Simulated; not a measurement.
This concerns the formation energy of LiBi2Se3 (C2/m) from the elements. Reaction: 3 Se (P3₁21) + 2 Bi (R-3m) + Li (bcc) → LiBi2Se3 (C2/m). A negative value means that the right-hand side lies lower. The value is per atom of the solid.

LiBi2Se3 (C2/m), 6 atoms in the cell; this is a structure built by hand that this text hasn't matched to a measured one; metallic (partly filled levels) with PBE, k-point mesh 10×10×4 on the run's own vectors.
```xyz
6
Lattice="-3.4036 1.9810 -0.0147 -3.4036 -1.9810 -0.0147 -2.2289 0.0000 10.7542" Properties=species:S:1:pos:R:3 pbc="T T T"
Se    -6.7873     0.0000    -0.0293
Bi    -4.4840     0.0000     8.7077
Bi    -4.5125     0.0000     2.0173
Se    -6.7670     0.0000     6.8063
Se    -2.2293     0.0000     3.9186
Li    -4.4979     0.0000     5.3625
```

Se (P3₁21), 3 atoms in the cell, k-point mesh 12×12×8 on the run's own vectors. Conventional cell: a = b = 4.0658 Å, c = 5.1310 Å, α = β = 90.00°, γ = 120.00°.

Bi (R-3m), 2 atoms in the cell, k-point mesh 16×16×16 on the run's own vectors. Conventional cell: a = 4.532 Å, b = 4.532 Å, c = 11.653 Å, α = 90.00°, β = 90.00°, γ = 120.00°.

Li (bcc, Im-3m), 1 atom in the cell, k-point mesh 24×24×24 on the run's own vectors. Conventional cell: a = 3.3221 Å, b = 3.3221 Å, c = 3.3221 Å, α = 90.00°, β = 90.00°, γ = 90.00°.

Computed with an electronic-structure code (plane waves, PAW), the program's default PAW set, cutoff 420 eV, 500 eV for r2SCAN. The structures are at rest with PBE+D3(BJ); other levels are single points on them. Neutral cells; Fermi-Dirac smearing of at most 0.10 eV in the solids, energies taken to zero width. The lattices are those relaxed with PBE+D3(BJ), so at other levels the solids can be strained, which adds to the spread. A dispersion term (D3(BJ), or D4 for r2SCAN) was computed beside these levels and is taken off wherever the name lacks it. Static lattices, no vibrational contributions. The structures are the rest points that the relaxations reached, not proven lowest. Spin-orbit coupling is left out.

**Question.** What value does r2SCAN+D4 give?

**Answer.** -0.54 eV/atom, for 3 Se (P3₁21) + 2 Bi (R-3m) + Li (bcc) → LiBi2Se3 (C2/m).

**Question.** How does the value move with the functional?

**Answer.** 
```csv
Functional,value (eV/atom),less r2SCAN+D4
PBE,-0.48,0.06
r2SCAN,-0.54,0.00
```

The levels shown span 0.06 eV/atom, from r2SCAN (-0.54) to PBE (-0.48).

The program is a code for electronic structure.
